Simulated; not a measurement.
**RbMnF$_{3}$ in the cubic perovskite structure (space group Pm-3m, No. 221; ferromagnetic)**

```cif
data_F3MnRb
_chemical_formula_sum 'Rb1 Mn1 F3'
_space_group_name_H-M_alt 'Pm-3m'
_space_group_IT_number 221
_space_group_name_Hall '-P 4 2 3'
_cell_length_a 4.22253
_cell_length_b 4.22253
_cell_length_c 4.22253
_cell_angle_alpha 90.000
_cell_angle_beta 90.000
_cell_angle_gamma 90.000
loop_
_atom_site_label
_atom_site_type_symbol
_atom_site_symmetry_multiplicity
_atom_site_Wyckoff_symbol
_atom_site_fract_x
_atom_site_fract_y
_atom_site_fract_z
_atom_site_occupancy
Rb1 Rb 1 a 0.00000 0.00000 0.00000 1
Mn1 Mn 1 b 0.50000 0.50000 0.50000 1
F1 F 3 c 0.00000 0.50000 0.50000 1
```

Method: PBEsol (plane waves to 420 eV, PAW, no spin-orbit coupling). Settings: 8×8×8 k-points, 0.05 eV Fermi–Dirac smearing.

| Item | Result |
|---|---|
| Volume per atom | 15.06 Å³ |
| Density | 4.35 g/cm³ |
| Band gap | 1.37 eV, indirect, from the R–M line (½, ½, ⅓), where the band is nearly flat, to Γ |
| Electron mass | 0.46 mₑ |
| Magnetic state | ferromagnetic, as set in the five-atom cell (the real compound orders antiferromagnetically) |
| Total energy | -1898.239 eV/atom (σ→0; compares only within this code and set-up) |

Effective masses come from finite differences of ±0.01 Å⁻¹. Stability against distortions was not tested. No Hubbard U is applied and the magnetic state is the run's own (RbMnF3 ferromagnetic); small cells can't hold the antiferromagnetic order that many such compounds have, so gaps and moments can be off. Many cubic perovskites are stable only at high temperature; tilts and polar distortions were not tested.

The program is an electronic-structure code.
